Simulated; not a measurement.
Base system: SrTe in the rock salt structure (space group Fm-3m, No. 225; a = 6.719 Å). Axes: x, y, z lie along the cube axes.

Level of theory: PBE, scalar-relativistic without spin-orbit coupling.

For the base:

The band gap is 1.78 eV.

Modification: the cell is compressed by 2.50 % along z with no lateral relaxation, atoms relaxed at fixed cell.

Task: Predict the new hole mass, stress, energy relative to the base and band gap.

Result: The hole mass amounts to 0.15 mₑ along z, 0.90 mₑ across (at Γ); the stress (xx, yy, zz, yz, xz, xy; compression positive) is (0.28, 0.28, 2.20, 0.00, 0.00, 0.00) GPa; the energy goes up by 6.1 meV/atom; the band gap decreases by 0.088 eV, from 1.78 eV to 1.70 eV.

Spin-orbit coupling, missing from the scalar runs, can matter with Te. The cells carry an imposed strain or load. Masses are band curvatures over ±0.01 Å⁻¹ around the edge. Whether these cells are dynamically stable was not tested.
